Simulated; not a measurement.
The reference is ZnSe in the zinc blende structure (space group F-43m, No. 216; a = 5.634 Å). Axes: x, y, z lie along the cube axes.

Computed with an electronic-structure code, PBEsol, PAW, cutoff 420 eV, no spin-orbit coupling, earlier PAW set.

Before the change:

The shortest interatomic distance comes out as 2.439 Å and the valence-band top at Γ is 0.00, 0.00, 0.00 eV. The band gap is 1.23 eV and the electron mass is 0.091 mₑ (at Γ).

Now apply this change: biaxial strain +3.17 %, plane normal [110], relaxed out of plane (Cartesian); in-plane vectors clamped, the third vector and the atoms free.

What happens to the shortest interatomic distance?

The shortest interatomic distance rises by 0.020 Å, from 2.439 Å to 2.459 Å.

How does this affect the valence-band top at Γ?

The valence-band top at Γ (three highest levels, from the VBM) goes from 0.00, 0.00, 0.00 eV to 0.00, -0.28, -0.30 eV.

Predict the new energy relative to the base.

The energy grows by 17 meV/atom.

How does this affect the band gap?

The band gap decreases by 0.38 eV to 0.85 eV.

Estimate the effect on the electron mass.

The electron mass (principal values) changes from 0.091 mₑ (at Γ) to 0.080, 0.081, 0.086 mₑ (at Γ).

A biaxial case was relaxed in a doubled cell and then solved in the primitive one. Effective masses come from finite differences of ±0.01 Å⁻¹. One number stands for values within 4 % of each other. Whether these cells are dynamically stable was not tested.
